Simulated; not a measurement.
Mg2Ge: response to strain

Take Mg2Ge in the anti-fluorite structure (space group Fm-3m, No. 225; a = 6.3644 Å) as the base. Axes: x, y, z lie along the cube axes.

Strains are applied to the cell and any free atomic positions relax.

The values are results of plane-wave PAW DFT at the PBEsol level (unnamed code 420 eV), no spin-orbit coupling, not measurements.

Notes on the quantities. pressure: mean of the normal stresses, compression positive; energy relative to the base: free energy F.

| change | band gap | pressure | energy relative to the base | shortest interatomic distance |
|---|---|---|---|---|
| base | 0.08 eV | 0.0 GPa | 0 meV/atom | 2.756 Å |
| uniaxial strain ε_zz = −3.00 % | zero | 1.7 GPa | +7.1 meV/atom | 2.729 Å |
| uniaxial strain ε_zz = −2.50 % | zero | 1.4 GPa | +4.9 meV/atom | 2.733 Å |
| uniaxial strain ε_zz = −1.50 % | zero | 0.8 GPa | +1.7 meV/atom | 2.742 Å |
| uniaxial strain ε_zz = −1.00 % | zero | [?] | +0.8 meV/atom | [?] |
| uniaxial strain ε_zz = +0.50 % | 0.07 eV | -0.26 GPa | +0.2 meV/atom | 2.760 Å |
| uniaxial strain ε_zz = +1.50 % | 0.05 eV | -0.75 GPa | +1.7 meV/atom | 2.770 Å |
| uniaxial strain ε_zz = +2.00 % | zero | -1.0 GPa | +2.9 meV/atom | 2.774 Å |
| uniaxial strain ε_zz = +2.50 % | zero | -1.2 GPa | +4.5 meV/atom | 2.779 Å |
| uniaxial strain ε_zz = +3.00 % | zero | -1.4 GPa | +6.5 meV/atom | 2.784 Å |

Q: What belongs in the blanks?

A: 
- uniaxial strain ε_zz = −1.00 %, pressure: 0.5 GPa
- uniaxial strain ε_zz = −1.00 %, shortest interatomic distance: 2.747 Å

Stability against distortions was not tested. All final runs are without spin polarisation. Gaps under 0.05 eV, about the width of the smearing, are given as zero. A zero or small gap of Mg2Ge can be the functional's error rather than a property of the material.
